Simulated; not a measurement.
# The (332) surface of fcc Ag in its 1x1 cell, outermost plane spacing 0.44 Å in the ideal cut

Calculation: PBE (plane waves to 420 eV, PAW).

Model: 24-atom slab, 10.2 Å thick at the start (thin: gaps and levels are the slab's own), 13x3x1 mesh, Fermi-Dirac 0.1 eV, dipole correction, all atoms relaxed; held to the start's symmetry, so lower structures may exist; no spin, no spin-orbit, no U.

```
Quantity                                                      Value
-----------------------------------  ------------------------------
surface energy (mean of both faces)                       0.81 J/m²
surface energy before relaxation                          0.83 J/m²
work function of the top face                               4.35 eV
energy released by relaxation                              0.069 eV
cost                                 around 15 core-minutes (rough)
```
